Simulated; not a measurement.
A run of BN (5 GPa uniaxial tension along z) with r2SCAN+rVV10, no spin-orbit coupling.

Input:
```yaml
crystal:
  lattice:
    - [2.5005888654, 0, 0]
    - [-1.2502944327, 2.1655734819, 0]
    - [0, 0, 6.5258429976]
  atoms:
    - { symbol: B, position: [0.3333333333, 0.6666666667, 0.25] }
    - { symbol: B, position: [0.6666666667, 0.3333333333, 0.75] }
    - { symbol: N, position: [0.3333333333, 0.6666666667, 0.75] }
    - { symbol: N, position: [0.6666666667, 0.3333333333, 0.25] }
basis: { ecutwfc: 500, ecutrho_ratio: 4, xc_grid: 4, fft_grid_basis: typed }
kpoints: { mp_grid: { grid: [15, 15, 5] } }
hamiltonian:
  xc: r2scan
  dispersion: rvv10
  pseudopotentials: { kind: paw }
scf: { occupations: { method: fermi_dirac, width: 0.05 } }
relax: { f_tol: 0.005, max_steps: 50, cell: { stress_tol: 0.01, sigma_target: [0, 0, -5, 0, 0, 0] } }
output: { forces: true, stress: true }
checkpoint: { write: state.ck, write_every: 1000 }
```

Last progress lines:
```
SCF iter   5: F=-1087.207290 eV  HF=-1087.207290 eV  |F-HF|=6.74e-8  |Δ(HF+E_count)|=   1.24e-6  Δρ=1.15e-5  dr2=1.17e-7  dr2_τ=1.02e-8  ethr=2.50e-9  ⟨swp⟩=5.0  Hψ=3671  notcnv=0
SCF iter   1: F=—  HF=-1087.170396 eV  |F-HF|=—  |Δ(HF+E_count)|=         —  Δρ=1.11e-3  dr2=2.42e-3  dr2_τ=2.02e-3  ethr=1.46e-5  ⟨swp⟩=2.0  Hψ=7804  notcnv=0
SCF iter   2: F=—  HF=-1087.177942 eV  |F-HF|=—  |Δ(HF+E_count)|=   7.55e-3  Δρ=5.41e-4  dr2=3.51e-4  dr2_τ=3.26e-5  ethr=1.46e-5  ⟨swp⟩=2.9  Hψ=2116  notcnv=0
SCF iter   3: F=—  HF=-1087.178121 eV  |F-HF|=—  |Δ(HF+E_count)|=   1.79e-4  Δρ=1.50e-4  dr2=2.19e-5  dr2_τ=5.47e-6  ethr=2.19e-6  ⟨swp⟩=2.8  Hψ=1817  notcnv=0
SCF iter   4: F=—  HF=-1087.178140 eV  |F-HF|=—  |Δ(HF+E_count)|=   1.87e-5  Δρ=5.45e-5  dr2=1.75e-6  dr2_τ=2.62e-7  ethr=1.37e-7  ⟨swp⟩=2.0  Hψ=1608  notcnv=0
SCF iter   5: F=-1087.178141 eV  HF=-1087.178141 eV  |F-HF|=6.47e-8  |Δ(HF+E_count)|=   1.25e-6  Δρ=1.12e-5  dr2=1.15e-7  dr2_τ=9.99e-9  ethr=2.50e-9  ⟨swp⟩=5.0  Hψ=3669  notcnv=0
SCF iter   1: F=—  HF=-1087.135821 eV  |F-HF|=—  |Δ(HF+E_count)|=         —  Δρ=1.10e-3  dr2=2.37e-3  dr2_τ=1.93e-3  ethr=1.43e-5  ⟨swp⟩=2.0  Hψ=7742  notcnv=0
SCF iter   2: F=—  HF=-1087.143030 eV  |F-HF|=—  |Δ(HF+E_count)|=   7.21e-3  Δρ=5.30e-4  dr2=3.38e-4  dr2_τ=3.36e-5  ethr=1.43e-5  ⟨swp⟩=2.9  Hψ=2106  notcnv=0
SCF iter   3: F=—  HF=-1087.143221 eV  |F-HF|=—  |Δ(HF+E_count)|=   1.91e-4  Δρ=1.50e-4  dr2=2.25e-5  dr2_τ=5.49e-6  ethr=2.12e-6  ⟨swp⟩=2.8  Hψ=1828  notcnv=0
SCF iter   4: F=—  HF=-1087.143240 eV  |F-HF|=—  |Δ(HF+E_count)|=   1.92e-5  Δρ=5.39e-5  dr2=1.74e-6  dr2_τ=2.60e-7  ethr=1.41e-7  ⟨swp⟩=2.0  Hψ=1608  notcnv=0
SCF iter   5: F=—  HF=-1087.143241 eV  |F-HF|=—  |Δ(HF+E_count)|=   1.64e-6  Δρ=1.10e-5  dr2=1.12e-7  dr2_τ=9.36e-9  ethr=1.09e-8  ⟨swp⟩=2.1  Hψ=1578  notcnv=0
SCF iter   6: F=—  HF=-1087.143242 eV  |F-HF|=—  |Δ(HF+E_count)|=   8.97e-8  Δρ=1.74e-6  dr2=2.66e-9  dr2_τ=6.35e-11  ethr=7.00e-10  ⟨swp⟩=2.0  Hψ=1620  notcnv=0
SCF iter   7: F=—  HF=-1087.143242 eV  |F-HF|=—  |Δ(HF+E_count)|=   2.73e-9  Δρ=1.83e-7  dr2=2.63e-11  dr2_τ=3.60e-12  ethr=1.66e-11  ⟨swp⟩=2.0  Hψ=1620  notcnv=0
SCF iter   8: F=-1087.143242 eV  HF=-1087.143242 eV  |F-HF|=2.05e-12  |Δ(HF+E_count)|=  3.12e-11  Δρ=3.59e-8  dr2=7.35e-13  dr2_τ=3.75e-14  ethr=1.00e-12  ⟨swp⟩=6.0  Hψ=4305  notcnv=0
```

Task: Did the calculation succeed?

Result: Convergence was not reached. The program's message: variable-cell relaxation did not converge after 50 `relax_step` rows, as none of its last 3 fresh-basis SCF(s) at a relaxed cell met both thresholds with a finite energy. The last misses `relax.cell.stress_tol`: largest allowed force component 1.99e-16 eV/Å (`relax.f_tol` 5.00e-3 eV/Å) , stress off the target on the free part of the cell 4.90 GPa (`relax.cell.stress_tol` 0.01 GPa). The forces vanish by symmetry, so they say nothing about convergence here. The tension pulled the weakly bound layers apart: c grew from 6.53 to 19.65 Å over the 50 steps without settling. No energy, gap or geometry from it is taken as a result.

sigma_target is in GPa, compression positive, in the order xx, yy, zz, yz, xz, xy. Only the symmetry that the load breaks is released, and stability is untested.
